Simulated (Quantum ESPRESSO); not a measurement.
Worked example: self-consistent single point of Cd (P6_3/mmc, 4 atoms in the cell) in Quantum ESPRESSO.

Method of the run: LDA (PZ), GBRV 1.5 ultrasoft (LDA) pseudopotentials (plane waves; Quantum ESPRESSO).

```
CELL_PARAMETERS angstrom
      3.14220     0.00000     0.00000
     -1.57110     2.72122     0.00000
      0.00000     0.00000    10.11005
ATOMIC_POSITIONS crystal
  Cd 0.00000 0.00000 0.00000
  Cd 0.00000 0.00000 0.50000
  Cd 0.33333 0.66667 0.25000
  Cd 0.66667 0.33333 0.75000
```

Reference input (self-consistent single point, DFT, LDA (PZ), plane waves, GBRV 1.5 ultrasoft (LDA) pseudopotentials): ecutwfc = 40 Ry; ecutrho = 200 Ry; occupations = smearing; smearing = cold; degauss = 0.0036749 Ry; potentials = {Cd: cd_lda_v1.uspp.F.UPF}; K_POINTS = automatic 8 8 3 0 0 0; conv_thr = 1e-11 Ry; mixing_beta = 0.5. This run's input differs from it in these lines:

```diff
@@ -19,3 +19,3 @@
     smearing = 'cold'
-    degauss = 0.0036749
+    degauss = 0.02205
 /
```

Output (repeated stretches shortened):

```
     Self-consistent Calculation

     iteration #  1     ecut=    40.00 Ry     beta= 0.50

---- Real-time Memory Report at c_bands before calling an iterative solver
           131 MiB given to the printing process from OS
            48 MiB allocation reported by mallinfo(arena+hblkhd)
------------------

     negative rho (up, down):  8.103E-02 0.000E+00

     total energy              =    -457.88045472 Ry
     estimated scf accuracy    <       0.65319457 Ry

     iteration #  2     ecut=    40.00 Ry     beta= 0.50

---- Real-time Memory Report at c_bands before calling an iterative solver
   [... lines left out ...]
           169 MiB given to the printing process from OS
            62 MiB allocation reported by mallinfo(arena+hblkhd)
------------------

     negative rho (up, down):  8.402E-02 0.000E+00

     total energy              =    -458.07170348 Ry
     estimated scf accuracy    <          1.1E-11 Ry

     iteration # 13     ecut=    40.00 Ry     beta= 0.50

---- Real-time Memory Report at c_bands before calling an iterative solver
           169 MiB given to the printing process from OS
            62 MiB allocation reported by mallinfo(arena+hblkhd)
------------------

     negative rho (up, down):  8.402E-02 0.000E+00
     End of self-consistent calculation

     the Fermi energy is    11.2538 ev

!    total energy              =    -458.07170348 Ry
     estimated scf accuracy    <          4.9E-12 Ry
     smearing contrib. (-TS)   =      -0.00026702 Ry
     internal energy E=F+TS    =    -458.07143646 Ry

     convergence has been achieved in  13 iterations

     negative rho (up, down):  8.402E-02 0.000E+00

     Forces acting on atoms (cartesian axes, Ry/au):

     atom    1 type  1   force =     0.00000000   -0.00000000    0.00000000
   [... zero for the other atoms too ...]

     Total force =     0.000000     Total SCF correction =     0.000000

     negative rho (up, down):  8.402E-02 0.000E+00
          total   stress  (Ry/bohr**3)                   (kbar)     P=      -52.20
  -0.00036310  -0.00000000   0.00000000          -53.41       -0.00        0.00
  -0.00000000  -0.00036310   0.00000000           -0.00      -53.41        0.00
   0.00000000   0.00000000  -0.00033839            0.00        0.00      -49.78

   JOB DONE.
```

The run converged in 13 iterations. Against the reference run the free energy drops by 1.9 meV/atom and the pressure stays near -5.22 GPa while the zz stress (positive for compression) goes from -5.32 to -4.98 GPa. Both runs use the same coarse 8×8×3 k-mesh, so these small shifts mix the effect of the smearing with k-sampling error; a denser mesh would be needed to separate them. The full log also holds: “c_bands:  1 eigenvalues not converged”.

The starting cell was generated: these elements placed on a structure prototype, without a prior relaxation; it need not be a known phase or ordering of this composition. With a pressure of about -5 GPa the cell is away from its equilibrium volume at this level.

Cost on one core of a shared machine: roughly 50 s.
